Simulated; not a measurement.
A 64-atom cell of Ge on the Zn site in zinc-blende ZnS, charge +1, off equilibrium (a step of a relaxation). Level of theory: PBE, PAW (plane waves to 420 eV). 2×2×2 shifted k-points, spin-polarised from a moment of 1 μB. The relaxation began from the geometry relaxed at the charge before, with small random moves. Other starts of this defect can end lower.

```
64
Lattice="10.887 0.000 0.000 0.000 0.000 -10.887 0.000 10.887 0.000" Properties=species:S:1:pos:R:3 pbc="T T T"
Ge    -0.012    -0.030    -0.016
Zn     0.083     2.767    -2.734
Zn     2.796     2.788    -0.054
Zn     2.738     0.077    -2.759
S      1.366     4.100    -1.359
S      1.360     1.356    -4.099
S      4.102     1.362    -1.357
S      4.087     4.085    -4.079
Zn     0.007     5.441    -0.002
Zn    -0.092     8.144    -2.770
Zn     2.797     8.091     0.074
Zn     2.736     5.444    -2.737
S      1.287     9.568    -1.323
S      1.360     6.808    -4.072
S      4.073     6.813    -1.365
S      4.074     9.522    -4.077
Zn     0.001    -0.006    -5.445
Zn    -0.069     2.804    -8.119
Zn     2.737     2.726    -5.447
Zn     2.777    -0.042    -8.099
S      1.363     4.067    -6.811
S      1.294     1.333    -9.551
S      4.077     1.362    -6.809
S      4.072     4.069    -9.530
Zn     0.004     5.444    -5.438
Zn     0.067     8.083    -8.129
Zn     2.739     8.155    -5.436
Zn     2.733     5.434    -8.151
S      1.365     9.523    -6.795
S      1.358     6.790    -9.527
S      4.086     6.798    -6.807
S      4.097     9.530    -9.525
Zn     5.444    -0.002     0.005
Zn     5.453     2.727    -2.735
Zn     8.094     2.792     0.074
Zn     8.151    -0.079    -2.787
S      6.820     4.067    -1.359
S      6.820     1.361    -4.077
S      9.577     1.295    -1.292
S      9.528     4.070    -4.078
Zn     5.449     5.439    -0.003
Zn     5.441     8.159    -2.735
Zn     8.117     8.110    -0.105
Zn     8.163     5.436    -2.732
S      6.794     9.530    -1.359
S      6.802     6.805    -4.081
S      9.526     6.785    -1.360
S      9.528     9.522    -4.092
Zn     5.450     0.000    -5.448
Zn     5.439     2.734    -8.151
Zn     8.154     2.729    -5.435
Zn     8.153     0.055    -8.109
S      6.810     4.080    -6.801
S      6.792     1.365    -9.527
S      9.528     1.355    -6.792
S      9.532     4.092    -9.524
Zn     5.443     5.446    -5.445
Zn     5.457     8.154    -8.156
Zn     8.159     8.158    -5.444
Zn     8.161     5.446    -8.151
S      6.820     9.525    -6.819
S      6.821     6.816    -9.526
S      9.526     6.811    -6.811
S      9.552     9.558    -9.538
```

**Question.** Which atoms (counted from 1) feel the largest forces, and how much energy is released by the end of this relaxation?

**Answer.** 
| atom | Fx | Fy | Fz | size (eV/Å) |
|---|---|---|---|---|
| S13 | 1.18 | -1.07 | -1.01 | 1.89 |
| S39 | -1.02 | 1.08 | -1.09 | 1.85 |
| S64 | -0.78 | -0.92 | 0.63 | 1.36 |
| S22 | 0.90 | 0.72 | 0.63 | 1.32 |
| Ge1 | 0.08 | 0.19 | 0.69 | 0.72 |
| Zn3 | -0.38 | -0.37 | 0.13 | 0.55 |
Relaxation lowers the energy by 0.69 eV.
